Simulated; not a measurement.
Start of a relaxation of Cu-slab on La2O3(0001)-slab (a run towards one local minimum of the spacing) (layers strained to one cell):

```xyz
58
Lattice="6.6692 0.0000 0.0000 -3.3346 5.7757 0.0000 0.0000 0.0000 36.9030" Properties=species:S:1:pos:R:3 pbc="T T T"
O      1.1115     1.9252     9.0000
O      1.1115     5.7757     9.0000
O     -2.2231     3.8504     9.0000
La    -1.1115     5.7757     9.6732
La     2.2231     3.8504     9.6732
La    -1.1115     1.9252     9.6732
O      0.0000     0.0000    11.1726
O      0.0000     3.8504    11.1726
O      3.3346     1.9252    11.1726
La     1.1115     1.9252    12.6720
La     1.1115     5.7757    12.6720
La    -2.2231     3.8504    12.6720
O     -1.1115     5.7757    13.3452
O      2.2231     3.8504    13.3452
O     -1.1115     1.9252    13.3452
O      1.1115     1.9252    15.1200
O      1.1115     5.7757    15.1200
O     -2.2231     3.8504    15.1200
La    -1.1115     5.7757    15.7932
La     2.2231     3.8504    15.7932
La    -1.1115     1.9252    15.7932
O      0.0000     0.0000    17.2926
O      0.0000     3.8504    17.2926
O      3.3346     1.9252    17.2926
La     1.1115     1.9252    18.7920
La     1.1115     5.7757    18.7920
La    -2.2231     3.8504    18.7920
O     -1.1115     5.7757    19.4652
O      2.2231     3.8504    19.4652
O     -1.1115     1.9252    19.4652
Cu     0.4764     1.3752    21.7200
Cu     0.0000     3.8504    21.7200
Cu     2.8582     0.5501    21.7200
Cu     2.3819     3.0253    21.7200
Cu     1.9055     5.5006    21.7200
Cu     4.7637     2.2003    21.7200
Cu    -2.3819     4.6755    21.7200
Cu     0.0000     0.0000    23.7811
Cu    -0.4764     2.4753    23.7811
Cu    -0.9527     4.9506    23.7811
Cu     1.9055     1.6502    23.7811
Cu     1.4291     4.1255    23.7811
Cu     4.2873     0.8251    23.7811
Cu     3.8109     3.3004    23.7811
Cu     5.7164     1.1001    25.8423
Cu    -1.4291     3.5754    25.8423
Cu     1.4291     0.2750    25.8423
Cu     0.9527     2.7503    25.8423
Cu     0.4764     5.2256    25.8423
Cu     3.3346     1.9252    25.8423
Cu     2.8582     4.4005    25.8423
Cu     0.4764     1.3752    27.9034
Cu     0.0000     3.8504    27.9034
Cu     2.8582     0.5501    27.9034
Cu     2.3819     3.0253    27.9034
Cu     1.9055     5.5006    27.9034
Cu     4.7637     2.2003    27.9034
Cu    -2.3819     4.6755    27.9034
```

These are PBE+D3(BJ) (plane waves to 420 eV, PAW) values and carry that method's errors. No spin–orbit coupling. Its k-point mesh 6×6×1, Fermi–Dirac width 0.05 eV. A dipole correction is on.

Held fixed: the whole cell; x and y of atoms 45, 46, 47, 48, 49, 50, 51, 52, 53, 54, 55, 56, 57, 58 are held; free forces relaxed under 0.02 eV/Å.

Problem. What does it relax into, and how much energy is released?

Solution. The energy falls by 0.307 eV, and the end has space group P3, which the start had and the run cannot lower; the largest move of an atom within the cell is 0.157 Å (Cu37).

```xyz
58
Lattice="6.6692 0.0000 0.0000 -3.3346 5.7757 0.0000 0.0000 0.0000 36.9030" Properties=species:S:1:pos:R:3 pbc="T T T"
O      1.1107     1.9248     8.8478
O      1.1123     5.7752     8.8478
O     -2.2231     3.8513     8.8478
La    -1.1106     5.7762     9.5174
La     2.2230     3.8493     9.5174
La    -1.1125     1.9258     9.5174
O      0.0000     0.0000    11.0770
O      0.0000     3.8504    11.0739
O      3.3346     1.9252    11.0706
La     1.1090     1.9238    12.6107
La     1.1140     5.7742    12.6107
La    -2.2230     3.8533    12.6107
O     -1.1070     5.7784    13.3049
O      2.2232     3.8452    13.3049
O     -1.1161     1.9277    13.3049
O      1.1036     1.9210    15.0909
O      1.1192     5.7710    15.0909
O     -2.2228     3.8594    15.0909
La    -1.1010     5.7820    15.7838
La     2.2233     3.8382    15.7838
La    -1.1223     1.9311    15.7838
O      0.0000     0.0000    17.3485
O      0.0000     3.8504    17.3169
O      3.3346     1.9252    17.2761
La     1.0906     1.9125    18.8525
La     1.1330     5.7639    18.8525
La    -2.2236     3.8750    18.8525
O     -1.0648     5.8001    19.4944
O      2.2208     3.7978    19.4944
O     -1.1560     1.9535    19.4944
Cu     0.4707     1.3700    21.8768
Cu     0.0000     3.8504    21.8495
Cu     2.8269     0.5340    21.6307
Cu     2.3836     3.0605    21.6307
Cu     1.9128     5.4983    21.8768
Cu     4.7933     2.1812    21.6307
Cu    -2.3835     4.6831    21.8768
Cu     0.0000     0.0000    23.8851
Cu    -0.5040     2.4762    23.8528
Cu    -0.9381     4.9741    23.8528
Cu     1.9254     1.6606    23.7896
Cu     1.4422     4.1011    23.8528
Cu     4.2684     0.8372    23.7896
Cu     3.8100     3.2779    23.7896
Cu     5.7164     1.1001    25.8896
Cu    -1.4291     3.5754    25.8824
Cu     1.4291     0.2750    25.8896
Cu     0.9527     2.7503    25.8824
Cu     0.4764     5.2256    25.8824
Cu     3.3346     1.9252    25.8722
Cu     2.8582     4.4005    25.8896
Cu     0.4764     1.3752    27.9518
Cu     0.0000     3.8504    27.9467
Cu     2.8582     0.5501    27.9535
Cu     2.3818     3.0254    27.9535
Cu     1.9055     5.5006    27.9518
Cu     4.7637     2.2003    27.9535
Cu    -2.3818     4.6755    27.9518
```
